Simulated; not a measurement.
**Migration barriers: interstitial Si in silicon strained by +1.5 % along x and y, z held, neutral cell**

System: interstitial Si in silicon strained by +1.5 % along x and y, z held (neutral cell). All values below come from PBE, PAW (plane waves to 420 eV).

Settings: 64 host sites, the strained lattice (strain from the relaxed PBE one, atoms relaxed), a 2×2×2 k-point mesh shifted by half a step, smearing 0.01 eV, spin-restricted, no image-charge correction. Energies are static. The charge state is imposed; whether it is stable for some Fermi level was not computed. Sites that were not tried may lie lower.

Barriers: single points on a 3×3×3 k-point mesh shifted by half a step at the bands' geometries. On the bands' own 2×2×2 mesh the start site lies 0.09 eV over the lowest site run and the backward barrier is 0.32 eV, so the small difference between the sites is not converged with the k-point mesh.

```json
[
 {"Route": "a concerted move, in which Si travels most", "Start site over the lowest site run (eV)": "0.05", "Hop (Å)": "1.35", "Forward barrier (eV)": "0.24", "Backward barrier (eV)": "0.28", "Neighbours at the start": "2 Si at 2.37, Si at 2.42, 2 Si at 2.53 Å", "Neighbours at the saddle": "Si at 2.28, Si at 2.32, Si at 2.34, Si at 2.56 Å", "Saddle order": "not checked", "Forward, on the band's own sampling (eV)": "0.23"}
]
```

Paths come from CI-NEB runs.   A further band (a concerted move, in which Si travels most, 1.48 Å) gave 0.23 eV forward on its own sampling, 0.32 eV above the lowest site run, but a shoulder points to a second hump between its images, so it is not taken as a result. A further band (a direct jump of one Si atom, 1.65 Å) gave 0.24 eV forward on its own sampling, 0.33 eV above the lowest site run, but at one of its points the charge lies in the host's bands or the defect's levels are part-filled, so it is not taken as a result.
